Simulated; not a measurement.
A computed series for SrRuO3: pressure series

Base system: SrRuO₃ (space group Imma, No. 74; ferromagnetic; a cell from a computed database, its experimental status unchecked).

```
SrRuO3
1.0
   -2.74169     3.88696     2.79233
    2.74169    -3.88696     2.79233
    2.74169     3.88696    -2.79233
Sr Ru O
2 2 6
Direct
  0.25463   0.00463   0.25000
  0.74537   0.99537   0.75000
  0.50000   0.50000   0.00000
  0.00000   0.50000   0.50000
  0.28650   0.00000   0.78650
  0.71350   0.00000   0.21350
  0.71350   0.50000   0.71350
  0.28650   0.50000   0.28650
  0.81636   0.56636   0.25000
  0.18364   0.43364   0.75000
```

Cell and atoms are relaxed at each pressure.

The values are results of Kohn–Sham DFT with the PBEsol functional, run with PAW and 420 eV plane waves, scalar-relativistic without spin-orbit coupling, not measurements.

Notes on the quantities. enthalpy: H = E + PV relative to the base's energy.

```tsv
variant	shortest interatomic distance	enthalpy	largest site moment	density
base	197.7 pm	–	0.93 μB	6.60 g/cm³
pressure 0.3 GPa	197.6 pm	+0.02 eV/atom	0.92 μB	6.61 g/cm³
pressure 0.7 GPa	197.5 pm	+0.05 eV/atom	0.92 μB	6.63 g/cm³
pressure 1.5 GPa	197.2 pm	+0.11 eV/atom	0.91 μB	6.66 g/cm³
pressure 3 GPa	196.8 pm	+0.22 eV/atom	0.89 μB	6.71 g/cm³
```

The magnetic state is the one reached from the starting moments; the real material's order can differ, and small cells can't hold many antiferromagnetic ones. Load acts through the strain it causes; cell and atoms are relaxed under it. No phonon test of stability was made. No Hubbard U is applied, and correlation can decide whether such a compound is a metal.
